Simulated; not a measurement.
For Ta (model structure, started from the diamond type, Fd-3m, No. 227, 2 atoms in the cell), PBE (plane waves, PAW) gives:

- lattice parameter a = 6.103 Å
- cohesive energy = 5.24 eV/atom

Task: What does r²SCAN (plane waves, PAW) give for the same quantities?

Result: 
- lattice constant a: 6.056 Å (drops by 0.8 %)
- cohesive energy: 4.83 eV/atom (shrinks by 0.41 eV/atom)

Changes are worked out from the printed values.

Unless a cell is named, each level is at its own relaxed cell (PBE 28.42, r²SCAN 27.77 Å³/atom).

Levels without +SOC leave out spin–orbit coupling, which shifts energies and cells of such heavy elements.

The program's density-functional and Hartree–Fock values are scalar-relativistic unless marked +SOC, with PAW data made under PBE.

A model structure was made by putting elements into a prototype or built by hand; it is no filed structure, need not be a known phase, and can be a saddle point held by its symmetry.
